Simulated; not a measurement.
# PbTe, alloy series

Base system: PbTe in the rock salt structure (space group Fm-3m, No. 225; a = 6.569 Å).

The other end (x = 1) is PbS in the rock salt structure (space group Fm-3m, No. 225): 27.12 Å³/atom, gap 0.50 eV.

S replaces a fraction x of Te; each row is one arrangement (x, atoms in the cell, starting space group or random), with cell and atoms relaxed within the starting symmetry, which can hold bonds at lengths they would otherwise leave.

Calculations: Kohn–Sham DFT with the PBE functional, run with PAW and 420 eV plane waves, without spin-orbit coupling, earlier PAW set.

Notes on the quantities. deviation of the volume from the linear: Vegard-type) interpolation; bowing parameter b of this ordering: Eg = [1−x] Eg[0] + x Eg[1] − b x [1−x]; gap character: in this cell's own zone, which can be folded.

| case | mixing energy | deviation of the volume from the linear | bowing parameter b of this ordering | gap character |
|---|---|---|---|---|
| x(S) = 0.25, 8 atoms, R-3m | +17 meV/atom | -0.6 % | 0.4 eV | indirect, Γ → F |
| x(S) = 0.25, 8 atoms, C2/m | +22 meV/atom | -0.6 % | 0.1 eV | indirect, M₂ → L₂ |
| x(S) = 0.5, 8 atoms, C2/m | +37 meV/atom | -0.8 % | 0.0 eV | indirect, M₂ → Γ |
| x(S) = 0.75, 8 atoms, I4/mmm | ? | ? | 2.0 eV | ? |
| x(S) = 0.75, 8 atoms, R-3m | +17 meV/atom | -0.6 % | 0.0 eV | indirect, Γ → F |
| x(S) = 0.75, 8 atoms, C2/m | +27 meV/atom | -0.6 % | -0.1 eV | indirect, Y₂ → Γ |

What belongs in the blanks?


- x(S) = 0.75, 8 atoms, I4/mmm, mixing energy: +55 meV/atom
- x(S) = 0.75, 8 atoms, I4/mmm, deviation of the volume from the linear: +0.7 %
- x(S) = 0.75, 8 atoms, I4/mmm, gap character: direct at X

These are small ordered cells, not random alloys; other orderings at the same x differ. With Pb and Te present, leaving out spin-orbit coupling can change the band edges. Whether these cells are dynamically stable was not tested. k-point labels follow each cell's own Brillouin zone.
